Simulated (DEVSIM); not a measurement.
Structure: In0.49Ga0.51P p-n junction from an implanted or diffused profile, at 300 K.

| layer (left to right) | material | thickness (μm) | Nd (cm⁻³) | τn (s) | τp (s) |
|---|---|---|---|---|---|
| 1 | In0.49Ga0.51P | 17.0 | 1.1e14 | 1.9e-9 | 1.9e-9 |

Added acceptor profile: 1.7e17 cm⁻³ × exp(−(x − 0.14 μm)²/(2·(0.091 μm)²)). Left contact: ohmic. Right contact: ohmic. Voltage is applied to the left contact. Recombination: SRH at mid-gap. Mobility is μmin + (μ − μmin)/(1 + (N/Nref)^α).

This is a model device: material constants are rounded textbook-type values typed into the input, and sizes, dopings and lifetimes were drawn at random. Values at 300 K; Nc and Nv go as T^1.5, mobilities as T to minus their exponent, the gap by Varshni's rule with the affinity fixed. The table also holds parameters that only a changed run uses.

| parameter | In0.49Ga0.51P |
|---|---|
| gap (eV) | 1.89 |
| affinity (eV) | 4 |
| permittivity | 11.8 |
| Nc (cm⁻³) | 9e17 |
| Nv (cm⁻³) | 1.3e19 |
| μn (cm²/Vs) | 1500 |
| μp (cm²/Vs) | 80 |
| μn,min | 400 |
| μp,min | 15 |
| Nref,n | 2e16 |
| Nref,p | 1.5e17 |
| αn | 0.7 |
| αp | 0.8 |
| T exponent of μn | 1.66 |
| T exponent of μp | 2 |
| Cn (cm⁶/s) | 3e-30 |
| Cp (cm⁶/s) | 3e-30 |
| Varshni α (eV/K) | 0.0005 |
| Varshni β (K) | 250 |

DEVSIM, 1D drift-diffusion, Boltzmann statistics, complete ionisation; no tunnelling, impact ionisation, image-force lowering or self-heating.

Base results: potential step across the device at zero bias (V) 1.514.

### Question
What follows from this one change: temperature 300 → 500 K?

### Answer
potential step across the device at zero bias 1.514 → 1.113 V.

### Question
What follows from this one change: doping Nd of layer 1 1.1e+14 → 3.3e+12 cm^-3?

### Answer
potential step across the device at zero bias 1.514 → 1.424 V.
